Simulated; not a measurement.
Most stable of the computed structures of the (100) surface of germanium (Ge plane on top) against the chemical potentials. Δμ(H) counts from half an H2 molecule at 0 K. Candidates: 2x1 monohydride; p(2x1) symmetric dimers; ideal bulk-terminated 1x1; c(4x2) alternately buckled dimers; 1x1 canted dihydride; 3x1 monohydride and dihydride rows; p(2x1) buckled dimers; 1x1 symmetric dihydride; p(2x2) alternately buckled dimers; 2x1 dimers with one H each. Reservoirs: Ge: germanium. These are constructed structures in small cells; real faces may alloy, dewet or reconstruct in larger ones, and not all known structures of the face are among them. Slabs of about 11 Å, Fermi-Dirac smearing of 0.025 eV. Bottom of the slabs: dihydride, held. Relaxed from the named starts with such symmetry as they have, on meshes of like density; energies extrapolated to zero smearing; spin only where a row says so; no spin-orbit coupling, no U. The c(4x2) and p(2x2) orders of buckled dimers are nearly degenerate, so which of the two is lower is less certain than the rest. Brackets mark spin-polarised runs, whose order is one that fits the cell.

The numbers are results of PBE (plane waves to 420 eV, PAW), not measurements.

```json
[
 {"Δμ(H) (eV)": "-2.0", "lowest structure": "c(4x2) alternately buckled dimers"},
 {"Δμ(H) (eV)": "-1.5", "lowest structure": "c(4x2) alternately buckled dimers"},
 {"Δμ(H) (eV)": "-1.0", "lowest structure": "c(4x2) alternately buckled dimers"},
 {"Δμ(H) (eV)": "-0.5", "lowest structure": "?"},
 {"Δμ(H) (eV)": "0.0", "lowest structure": "?"}
]
```

What belongs in the gaps?


- -0.5, lowest structure: c(4x2) alternately buckled dimers
- 0.0, lowest structure: 2x1 monohydride
